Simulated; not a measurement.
A junction of CaSe and AgBr (rock salt type) with the (001) plane, the lattice of AgBr, plain interfaces has a valence offset of -0.07 eV and a conduction offset of -0.97 eV (AgBr less CaSe; cell of 6/6 layers).

Plane-wave PAW runs of the program at 420 eV without spin–orbit coupling: superlattices relaxed at PBE give the line-up of the potential, and HSE06 the edges of the strained bulks, on coarser meshes and at the points of PBE's edges. Conduction edges are the lowest valleys, and lattices are PBE's, which mostly lie over measured ones. Materials are held in the type named, stable or not, and perovskites are cubic and untilted by symmetry.

The pair is picked from cases where an offset moves by 0.05 eV or more; larger jumps than 0.2 eV per 1 % of strain, or 0.6 eV, are left out as doubtful line-ups.

Q: How do they change on going to the lattice of CaSe, all else kept?

A: The valence offset moves by +0.06 eV to -0.01 eV, and the conduction offset moves by -0.13 eV to -1.10 eV.
